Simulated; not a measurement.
The reference is Ta in the bcc (W type) structure (space group Im-3m, No. 229; a = 3.321 Å; relaxed with 0.1 eV smearing). Axes: x, y, z lie along the cube axes.

Computed with plane-wave PAW DFT at the PBE level (unnamed code 420 eV), no spin-orbit coupling, earlier PAW set.

A first run, uniaxial strain ε_zz = −1.28 %, gives secant values C11 ≈ 270 GPa and C12 ≈ 170 GPa from its stress. A second run applies isotropic strain +2.04 %.

What does linear elasticity predict for the bulk modulus −ΔP/(ΔV/V₀) in the second run, and what does the run give?

Linear elasticity: (C11 + 2 C12)/3 = 200 GPa. The run gives 170 GPa; any difference comes from nonlinear terms at these strains and numerical noise.

No phonon test of stability was made. All final runs are without spin polarisation.
